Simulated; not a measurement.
```xyz
12
Lattice="3.2181 0.0000 0.0000 -1.6091 2.7870 0.0000 0.0000 0.0000 16.1107" Properties=species:S:1:pos:R:3 pbc="T T T"
Ga     0.0000     1.8580     0.0959
N      0.0000     1.8580     2.0266
Ga     1.6091     0.9290     2.7410
N      1.6091     0.9290     4.6653
Ga     0.0000     1.8580     5.3760
N      0.0000     1.8580     7.3016
Ga     1.6091     0.9290     8.0179
N      1.6091     0.9290     9.9512
Zn     0.0000     1.8580    10.4531
O      0.0000     1.8580    12.8138
Zn     1.6091     0.9290    13.0846
O      1.6091     0.9290    15.5738
```

The numbers are results of PBE (plane waves to 420 eV, PAW), not measurements. No spin–orbit coupling; PBE gaps are too small against experiment. Its k-point mesh 9×9×2, Fermi–Dirac width 0.01 eV.

Task: This cell holds two materials in layers. Name them, and give its gap.

Result: A (0001) superlattice of 4 layers of GaN and 2 of ZnO (both in the wurtzite type), in-plane lattice that of GaN; the cell holds Ga4N4Zn2O2.
* **strain of bulk ZnO held on this lattice, in plane and along the normal**: -1.87 %, then +1.69 %
* **PBE gap of the superlattice over the mesh and listed points off it**: closed, bands overlapping by 0.6 eV
